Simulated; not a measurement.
The reference is Mg₃Sb₂ (space group P-3m1, No. 164; a = 4.5959 Å, c = 7.2716 Å). Axes: x lies along a and z along c of the hexagonal cell.

It is then changed as follows: compressive biaxial strain of 3.83 % in the plane normal to [001], as in epitaxy on a mismatched substrate; the out-of-plane cell vector and the atoms relax.

Levels (PAW): PBE (420 eV, spin-orbit coupling left out); r2SCAN (500 eV, no spin-orbit coupling); HSE06 (420 eV, scalar-relativistic without spin-orbit coupling); PBE+SOC (420 eV, noncollinear with spin-orbit coupling).

One geometry, relaxed with PBE, under each level:

The valence-band top lists the three highest levels at Γ (Kramers pairs under SOC), from the VBM.

```csv
level,band gap,lowest conduction level above the VBM at special points,valence-band top at Γ,electron mass,hole mass,pressure
PBE,0.30 eV,K 0.30 eV; L 0.69 eV; M 0.85 eV; Γ 1.45 eV,–,"0.22 mₑ out of plane, 0.33 mₑ in plane (at K)",–,2.91 GPa
r2SCAN,0.64 eV,K 0.64 eV; L 1.16 eV; M 1.28 eV; Γ 2.12 eV,–,–,–,2.10 GPa
HSE06,[?],[?],–,–,–,–
PBE+SOC,0.09 eV,K 0.09 eV; L 0.47 eV; M 0.64 eV; Γ 1.24 eV,"0.00, -0.08, -0.67 eV","0.22 mₑ out of plane, 0.33 mₑ in plane (at K)","1.6 mₑ out of plane, 0.16 mₑ in plane (at Γ)",2.90 GPa
```

Question: Give the withheld HSE06 results.

Answer: 
- HSE06, band gap: 0.73 eV
- HSE06, lowest conduction level above the VBM at special points: K 0.73 eV; L 1.20 eV; M 1.35 eV; Γ 2.13 eV

Single points use the geometry relaxed with PBE. Their cutoffs differ, which shifts pressures a little. The hybrid gap comes from the SCF mesh plus the semilocal run's edge points and a few special points and is an upper bound. Differences between runs with and without spin-orbit coupling are approximate. With Sb present, leaving out spin-orbit coupling can change the band edges. Effective masses come from finite differences of ±0.01 Å⁻¹. Stability against distortions was not tested. A zero or small gap of Mg3Sb2 can be the functional's error rather than a property of the material.
